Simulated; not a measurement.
Consider Pd in the fcc (Cu type) structure (space group Fm-3m, No. 225; a = 3.945 Å; relaxed with 0.1 eV smearing). Axes: x, y, z lie along the cube axes.

The values are results of plane-wave PAW DFT at the PBE level (unnamed code 420 eV), without spin-orbit coupling, not measurements.

Modification: the cell is compressed by 2.00 % along z with no lateral relaxation; the atoms relax in the strained cell.

Problem. Estimate the effect on the stress.

Solution. The stress (xx, yy, zz, yz, xz, xy; compression positive) amounts to (3.2, 3.2, 4.3, 0.0, 0.0, 0.0) GPa.

Problem. Estimate the effect on the energy relative to the base.

Solution. The energy goes up by 4.0 meV/atom.

No phonon test of stability was made. All final runs are without spin polarisation.
